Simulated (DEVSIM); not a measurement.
Device: abrupt CdTe n-p junction, at 250 K.

Layer 1 from the left is CdTe, thickness (μm) 1.60, Nd (cm⁻³) 2.6e17, τn (s) 3.5e-8, τp (s) 3.5e-8. Layer 2 from the left is CdTe, thickness (μm) 280, Na (cm⁻³) 8.5e16, τn (s) 3.5e-8, τp (s) 3.5e-8.

Left contact: ohmic. Right contact: ohmic. Voltage is applied to the left contact. Recombination: SRH at mid-gap, Auger. Mobility is constant in doping.

This is a model device: material constants are rounded textbook-type values typed into the input, and sizes, dopings and lifetimes were drawn at random. Values at 300 K; Nc and Nv go as T^1.5, mobilities as T to minus their exponent, the gap by Varshni's rule with the affinity fixed.

CdTe: gap (eV) 1.5, affinity (eV) 4.28, permittivity 10.2, Nc (cm⁻³) 8e17, Nv (cm⁻³) 1.8e19, μn (cm²/Vs) 1000, μp (cm²/Vs) 80, T exponent of μn 1.7, T exponent of μp 1.5, Cn (cm⁶/s) 1e-30, Cp (cm⁶/s) 1e-30, Varshni α (eV/K) 0.00031, Varshni β (K) 108.

Model (solved in DEVSIM): 1D drift-diffusion, Boltzmann statistics, complete ionisation; no tunnelling, impact ionisation, image-force lowering or self-heating.

Question: What does the simulation give for the largest field in the device at zero bias, the dark forward voltage at 1 A/cm²?

Answer: largest field in the device at zero bias 170000 V/cm; dark forward voltage at 1 A/cm² 1.249 V.
